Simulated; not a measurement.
A zone-centre phonon calculation of Cs2O2 (Immm, 4 atoms in the cell) with the program.

Computed with LDA (PW92), default PAW files made with PBE (plane waves).

```
Cs2O2
1.0
   -2.15602     3.20259     3.75994
    2.15602    -3.20259     3.75994
    2.15602     3.20259    -3.75994
Cs O
2 2
Direct
  0.25356   0.25356   0.00000
  0.74644   0.74644   0.00000
  0.61720   0.00000   0.61720
  0.38280   0.00000   0.38280
```

Reference input (self-consistent single point, DFT, LDA (PW92), plane waves, default PAW files made with PBE): basis.ecutwfc = 420 eV; kpoints.mp_grid.grid = 7 7 7; hamiltonian.xc = lda; hamiltonian.pseudopotentials = {kind: paw} (the program's default PAW files); scf.occupations.method = fixed. This run's input differs from it in these lines:

```diff
@@ -19,6 +19,6 @@
   occupations: { method: fixed }
-output:
-  forces: true
-  eigenvalues: true
-  stress: true
+phonons:
+  method: dfpt
+  dielectric: true
+  rigid_motions: translations
```

The program printed (abridged):

```
SCF iter   1: F=—  HF=-12119.733665 eV  |F-HF|=—  |Δ(HF+E_count)|=         —  Δρ=1.41e-2  dr2=2.27e-1  ethr=1.77e-3  ⟨swp⟩=4.5  Hψ=15385  notcnv=0  defer=298
all-band conjugate gradients solve this SCF's bands
preconditioner: auto → none
SCF iter   2: F=—  HF=-12119.728980 eV  |F-HF|=—  |Δ(HF+E_count)|=   4.68e-3  Δρ=1.38e-2  dr2=1.90e-1  ethr=7.57e-4  ⟨swp⟩=2.8  Hψ=7392  notcnv=0  defer=329
   [... lines left out ...]
SCF iter   6: F=—  HF=-12119.681859 eV  |F-HF|=—  |Δ(HF+E_count)|=   4.01e-7  Δρ=1.23e-5  dr2=1.77e-7  ethr=7.44e-9  ⟨swp⟩=2.6  Hψ=5503  notcnv=0  defer=7
SCF iter   7: F=—  HF=-12119.681859 eV  |F-HF|=—  |Δ(HF+E_count)|=   3.84e-8  Δρ=2.38e-6  dr2=2.67e-9  ethr=5.89e-10  ⟨swp⟩=2.8  Hψ=5434  notcnv=0  defer=7
SCF iter   8: F=—  HF=-12119.681859 eV  |F-HF|=—  |Δ(HF+E_count)|=  2.24e-10  Δρ=4.37e-7  dr2=1.91e-10  ethr=8.91e-12  ⟨swp⟩=2.0  Hψ=4995  notcnv=0  defer=7
SCF iter   9: F=-12119.681859 eV  HF=-12119.681859 eV  |F-HF|=0.00e0  |Δ(HF+E_count)|=  2.55e-11  Δρ=4.98e-8  dr2=3.42e-12  ethr=1.00e-12  ⟨swp⟩=8.4  Hψ=20291  notcnv=0
SCF 1 converged in 9 iterations: F = -12119.681859 eV  dr2 = 3.42e-12
DFPT response loops at Γ: preconditioner auto → Resta (q_TF=auto, 2.218 Å⁻¹)  ε∞=6.2 (no band partly filled) …
── the response to a field inside a basis, on 8×8×8 k-points: an SCF that follows is theirs, and a resumed run solves both again ──
Crystal: 4 atoms, lattice volume = 103.847 Å³
Bands: 16, of which v1, the nominal top of the filled ones, is band 15 counted from 1 (14 counted from 0)
k-points: 94 of 512
Initial density: handed on by an earlier stage of this run
Initial wavefunctions: pseudopotential atomic-orbital guess (no wavefunctions were taken with the density)
Eigensolver: Dense (94 Hₖ)
   [... lines left out ...]
Free energy (F): -12119.681859 eV
Fermi energy:    6.486694 eV
   [... lines left out ...]
         61.44      1             0.0000
         75.01      1             0.0000
         87.22      1             0.0000
   [... 6 lines left out ...]
  optical modes at Γ + LO–TO along q̂ = [0.0000, 0.0000, 1.0000]:
      ω (cm⁻¹)  modes    IR ((D/Å)²/amu)
         61.44      1             0.0000
         75.01      1             0.0000
         87.22      1             0.0000
   [... 6 lines left out ...]
```

The run's two self-consistent stages took 13 iterations in all, 9 of them in the first.

Summary of the result:
```
Property                                                                                                                             Result
----------------------------------------------------------------------------------------  -------------------------------------------------
Free energy E − TS (on the zero of these files)                                                                              -12119.6819 eV
Top of the valence band (on the code's own zero)                                                                                    6.49 eV
Gap on the k-point mesh                                                                                                             1.58 eV
Zone-centre frequencies (cm⁻¹; negative means imaginary)                                  0, 0, 0, 61, 75, 87, 134, 150, 163, 184, 265, 770
ε∞ on the response's 8×8×8 k-points, judged by the run to err by about 0.01 (xx, yy, zz)                                   3.22, 3.33, 3.25
Born charges at this mesh (mean of the diagonal, e)                                                      Cs 1.33, Cs 1.33, O -1.33, O -1.33
```

The starting cell comes from a database of computed structures (which also holds hypothetical and non-ambient phases and stackings), without a prior relaxation at this level. Forces of 0.67 eV/Å remain on the O atoms and pull each O–O pair together, so the frequencies, above all the O–O stretch at 770 cm⁻¹, are not those of the crystal relaxed with LDA. Its lattice was rescaled by up to half a per cent. The frequencies listed for the zone centre hold no LO-TO term.

Cost on one core of a shared machine: roughly 9 min.

Keys are those of the program.
